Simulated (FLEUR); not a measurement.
FLEUR on HoRh (Pm-3m, 2 atoms in the cell)

The first run did not converge. Two remedies were tried, each on its own. Method: DFT, LDA (Perdew-Zunger), all-electron FLAPW (FLEUR), scalar-relativistic valence.

Input as run:

```xml
<?xml version="1.0" encoding="UTF-8" standalone="no"?>
<fleurInput fleurInputVersion="0.39">
   <comment>
      HoRh FLAPW                                                                                          
   </comment>
   <calculationSetup>
      <cutoffs Kmax="3.9" Gmax="15.6" GmaxXC="15.6" numbands="0"/>
      <scfLoop itmax="80" minDistance="0.00001" maxIterBroyd="15" imix="Anderson" alpha="0.05" precondParam="0.0" spinf="2.0"/>
      <coreElectrons ctail="T" frcor="F" kcrel="0" coretail_lmax="0"/>
      <xcFunctional name="pz" relativisticCorrections="F"/>
      <magnetism jspins="2"/>
      <soc l_soc="F" theta="0.0" phi="0.0" spav="F"/>
      <expertModes spex="0" secvar="F"/>
      <geometryOptimization l_f="T" forcealpha="1.0" forcemix="BFGS" epsdisp="0.00001" epsforce="0.00001"/>
      <ldaU l_linMix="F" mixParam="0.05" spinf="1.0"/>
   </calculationSetup>
   <cell>
      <bzIntegration valenceElectrons="36.0" mode="hist" fermiSmearingEnergy="0.00183747">
         <kPointListSelection listName="default-1"/>
         <!-- k-points included here -->
         <xi:include xmlns:xi="http://www.w3.org/2001/XInclude" href="kpts.xml"> </xi:include>
      </bzIntegration>
      <!-- symmetry operations included here -->
      <xi:include xmlns:xi="http://www.w3.org/2001/XInclude" href="sym.xml"> </xi:include>
      <bulkLattice scale="1.0">
         <bravaisMatrix>
            <row-1>    6.3995575210000002     0.0000000000000000     0.0000000000000000</row-1>
            <row-2>    0.0000000000000000     6.3995575210000002     0.0000000000000000</row-2>
            <row-3>    0.0000000000000000     0.0000000000000000     6.3995575210000002</row-3>
         </bravaisMatrix>
      </bulkLattice>
   </cell>
   <atomSpecies>
      <species name="Holmium (H4.000" element="Ho" atomicNumber="67">
         <mtSphere radius="2.59" gridPoints="893" logIncrement="0.015"/>
         <atomicCutoffs lmax="10" lnonsphr="8"/>
         <electronConfig flipSpins="F">
            <coreConfig>(1s1/2) (2s1/2) (2p1/2) (2p3/2) (3s1/2) (3p1/2) (3p3/2) (4s1/2) (3d3/2) (3d5/2) (4p1/2) (4p3/2) (4d3/2) (4d5/2)</coreConfig>
            <valenceConfig>(5s1/2) (5p1/2) (5p3/2) (6s1/2) (4f5/2) (4f7/2)</valenceConfig>
            <stateOccupation state="(4f5/2)" spinUp="3.0" spinDown="1.7142857142857"/>
            <stateOccupation state="(4f7/2)" spinUp="4.0" spinDown="2.2857142857143"/>
         </electronConfig>
         <energyParameters s="6" p="6" d="5" f="4"/>
         <lo type="SCLO" l="0" n="5" eDeriv="0"/>
         <lo type="SCLO" l="1" n="5" eDeriv="0"/>
      </species>
      <species name="Rhodium (Rh)" element="Rh" atomicNumber="45">
         <mtSphere radius="2.59" gridPoints="893" logIncrement="0.014"/>
         <atomicCutoffs lmax="10" lnonsphr="8"/>
         <electronConfig flipSpins="F">
            <coreConfig>(1s1/2) (2s1/2) (2p1/2) (2p3/2) (3s1/2) (3p1/2) (3p3/2) (4s1/2) (3d3/2) (3d5/2)</coreConfig>
            <valenceConfig>(4p1/2) (4p3/2) (5s1/2) (4d3/2) (4d5/2)</valenceConfig>
            <stateOccupation state="(5s1/2)" spinUp="0.5" spinDown="0.5"/>
            <stateOccupation state="(4d3/2)" spinUp="1.6" spinDown="1.6"/>
            <stateOccupation state="(4d5/2)" spinUp="2.4" spinDown="2.4"/>
         </electronConfig>
         <energyParameters s="5" p="5" d="4" f="4"/>
         <lo type="SCLO" l="1" n="4" eDeriv="0"/>
      </species>
   </atomSpecies>
   <atomGroups>
      <atomGroup species="Holmium (H4.000">
         <relPos label="                   1">.0000000000 .0000000000 .0000000000</relPos>
         <force calculate="T" relaxXYZ="TTT"/>
      </atomGroup>
      <atomGroup species="Rhodium (Rh)">
         <relPos label="                   2">1.000/2.000 1.000/2.000 1.000/2.000</relPos>
         <force calculate="T" relaxXYZ="TTT"/>
      </atomGroup>
   </atomGroups>
   <output dos="F" band="F" slice="F">
      <checks vchk="F" cdinf="F"/>
      <bandDOS minEnergy="-.5*Htr" maxEnergy="0.5*Htr" sigma="0.015" storeEVData="T"/>
      <vacuumDOS vacdos="F" integ="F" star="F" nstars="0" locx1="0.0" locy1="0.0" locx2="0.0" locy2="0.0" nstm="0" tworkf="0.0"/>
      <unfoldingBand unfoldBand="F" supercellX="1" supercellY="1" supercellZ="1"/>
      <plotting iplot="0" polar="F">
         <plot TwoD="T" vec1="  1.0  0.0  0.0" vec2="  0.0  1.0  0.0" vec3="  0.0  0.0  1.0" zero="  0.0  0.0  0.0" file="plot"/>
      </plotting>
      <chargeDensitySlicing numkpt="0" minEigenval="0.0" maxEigenval="0.0" nnne="0" pallst="F"/>
      <specialOutput eonly="F"/>
      <magneticCircularDichroism mcd="F" energyLo="-10.0" energyUp="0.0"/>
   </output>
  <!-- We include the file relax.xml here to enable relaxations (see documentation) -->
  <xi:include xmlns:xi="http://www.w3.org/2001/XInclude" href="relax.xml"> <xi:fallback/> </xi:include>
</fleurInput>

<!--
Command line when calling inpgen (only for documentation purposes):
inpgen -f inp.txt

Initial (original) inpgen input (only for documentation purposes):
HoRh FLAPW
&input film=f /
6.3995575210 0.0000000000 0.0000000000
0.0000000000 6.3995575210 0.0000000000
0.0000000000 0.0000000000 6.3995575210
1.0
1.0 1.0 1.0

2
67 0.0000000000 0.0000000000 0.0000000000 : 4.00
45 0.5000000000 0.5000000000 0.5000000000 : 0.00

&comp jspins=2 /
&exco xctyp='pz' /
&kpt div1=10 div2=10 div3=10 gamma=t /
&end /
-->
```

The program printed (abridged):

```
 Iteration:     1   Distance:     117.30727640 me/bohr^3
 Iteration:     2   Distance:      20.14221622 me/bohr^3
 Iteration:     3   Distance:      22.52178871 me/bohr^3
 Iteration:     4   Distance:      12.97032414 me/bohr^3
 Iteration:     5   Distance:      13.32468511 me/bohr^3
   [... 71 lines left out ...]
 Iteration:    77   Distance:       0.78202984 me/bohr^3
 Iteration:    78   Distance:       0.75073199 me/bohr^3
 Iteration:    79   Distance:       0.74210108 me/bohr^3
 Iteration:    80   Distance:       0.73723182 me/bohr^3
 Run finished successfully
 Stop message:
   all done

[file out, last iteration]
             iter=     80
[...]
          total density-effective poten   -2.9450945787E+04
          total charge density-energy d   -3.9810052252E+02
 Updated energy parameters for spin:           1
 Updated energy parameters for spin:           2
[...]
 fermi energy and band-weighting factors:

[...]
FERMIE:
   [... lines left out ...]
          first approx. to ef    (T=0)  :   0.407222 htr   (energy of the highest occ. eigenvalue)
FERHIS:  Fermi-Energy by histogram:
          bandgap                     :   0.000030 htr
          charge neutrality (T=0)     :   0.005000    (zero if the highest occ. eigenvalue is "entirely" occupied)
     EF_NEWTON:  Adjust Fermi-Energy by Newton-Method.
 Direct bandgap for spin            1 :    1.8050492275403174E-002  Htr
 Direct bandgap for spin            2 :    7.5824117130263158E-004  Htr
 ---->    free energy=                    -17401.2278015981 htr
   [... lines left out ...]
SPIN-2 FORCE FOR ATOM TYPE=  2  X=  3.200   Y=  3.200   Z=  3.200      FX_SP = 0.000000 FY_SP = 0.000000 FZ_SP = 0.000000
 ***** TOTAL FORCES ON ATOMS *****
 TOTAL FORCE FOR ATOM TYPE=  1  X=  0.000   Y=  0.000   Z=  0.000
                       FX_TOT= 0.000000 FY_TOT= 0.000000 FZ_TOT= 0.000000
 TOTAL FORCE FOR ATOM TYPE=  2  X=  3.200   Y=  3.200   Z=  3.200
                       FX_TOT= 0.000000 FY_TOT= 0.000000 FZ_TOT= 0.000000
No new postions, force convergence required= 0.00001; max force distance= 0.00000
---->    distance of charge densities for spin  1                 it=   80:     0.000824 me/bohr**3
---->    distance of charge densities for spin  2                 it=   80:     0.737142 me/bohr**3
---->    distance of charge densities for it=   80:     0.737232 me/bohr**3
---->    distance of spin densities for it=   80:     0.737053 me/bohr**3
GENERALIZED ANDERSON MIXING: alpha=   0.05000 History-length=9
     ******* it= 80  is completed********
```

Q: Which changes of the SCF settings fix it?

A: Of the two changes tried, one brought convergence: alpha: 0.05 → 0.01.

```json
[
 {"change": "alpha: 0.05 → 0.01", "ending": "converged", "iterations": "46", "energy (eV/atom)": "-236755.8133", "net moment (μB/atom)": "1.85"},
 {"change": "maxIterBroyd: 15 → 99", "ending": "not converged", "iterations": "80", "energy (eV/atom)": "–", "net moment (μB/atom)": "–"}
]
```

The starting cell comes from a database of computed structures (which also holds hypothetical and non-ambient phases and stackings), without a prior relaxation at this level. Spin-orbit coupling is off and no Hubbard U acts on the open 4f shell of Ho, so the moment shows where this SCF run ended and isn't a prediction for the real compound.
